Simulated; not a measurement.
rock salt PbTe, (001) cell, strained to PbTe +1.0% (held in plane at the lattice of PbTe strained by +1 %): strain +1.00 and +1.00 % in plane, -0.12 % along the normal after relaxing.

```yaml
crystal:
  lattice:
    - [4.69174, 0.00000, 0.00000]
    - [0.00000, 4.69174, 0.00000]
    - [0.00000, 0.00000, 6.56105]
  atoms:
    - { symbol: Pb, position: [0.00000, 0.00000, 0.00000] }
    - { symbol: Te, position: [0.50000, 0.50000, 0.00000] }
    - { symbol: Pb, position: [0.50000, 0.50000, 0.50000] }
    - { symbol: Te, position: [0.00000, 0.00000, 0.50000] }
```

Levels used, each named beside its values: PBE (plane waves to 420 eV, PAW); PBE with spin-orbit coupling (plane waves to 420 eV, PAW); HSE06 (plane waves to 420 eV, PAW); HSE06 with spin-orbit coupling (plane waves to 420 eV, PAW). Geometries and values that name no level are of the first. Values not marked SOC have no spin–orbit coupling. Its k-point mesh 7×7×5, Fermi–Dirac width 0.01 eV. HSE06 ran on meshes of its own (4×4×3); its edges and gaps are taken over the mesh and over extra points off it, mostly where PBE has its edges.

All levels ran on one geometry.

```tsv
level	mesh	gap (eV)	valence edge over the mean potential (eV)	conduction edge (eV)
PBE	7×7×5	0.86	1.51	2.37
HSE06	4×4×3	1.26	1.24	2.50
PBE+SOC	7×7×5	under 0.05	–	–
HSE06+SOC	4×4×3	0.31	1.34	1.66
```
